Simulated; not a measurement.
## PbI2, stacking variants

The reference is PbI₂ in the CdI2 type structure (space group P-3m1, No. 164).

Space group P-3m1 (No. 164); a = b = 4.5599 Å, c = 7.0539 Å, α = β = 90.00°, γ = 120.00°

```tsv
atom	site	symmetry	x	y	z
Pb	1a	-3m.	0.0000	0.0000	0.0000
I	2d	3m.	0.3333	0.6667	0.2667
```

Each stacking is fully relaxed; shifts are in units of the in-plane vectors b and a + b of the cell above.

Computed with Kohn–Sham DFT with the r2SCAN+rVV10 functional, run with PAW and 500 eV plane waves, spin-orbit coupling left out.

Candidates:
(a) two layers a cell, second turned by 180° and shifted by [0, 0], start P6_3/mmc
(b) one layer a cell, next layer shifted by [2/3, 2/3], start R-3m
(c) two layers a cell, second shifted by [1/3, 1/3], start P-3m1
(d) two layers a cell, second turned by 180° and shifted by [1/3, 1/3], start P6_3mc

For the base:

| Property | Result |
|---|---|
| Volume per atom | 42.34 Å³ |

**Question.** Order them by volume per atom, lowest first.

**Answer.** (d) two layers a cell, second turned by 180° and shifted by [1/3, 1/3], start P6_3mc (42.40 Å³), (c) two layers a cell, second shifted by [1/3, 1/3], start P-3m1 (44.86 Å³), (b) one layer a cell, next layer shifted by [2/3, 2/3], start R-3m (47.10 Å³), (a) two layers a cell, second turned by 180° and shifted by [0, 0], start P6_3/mmc (47.15 Å³)

Relaxations keep the symmetry of their start, so a distortion to a lower symmetry or another phase is not found.
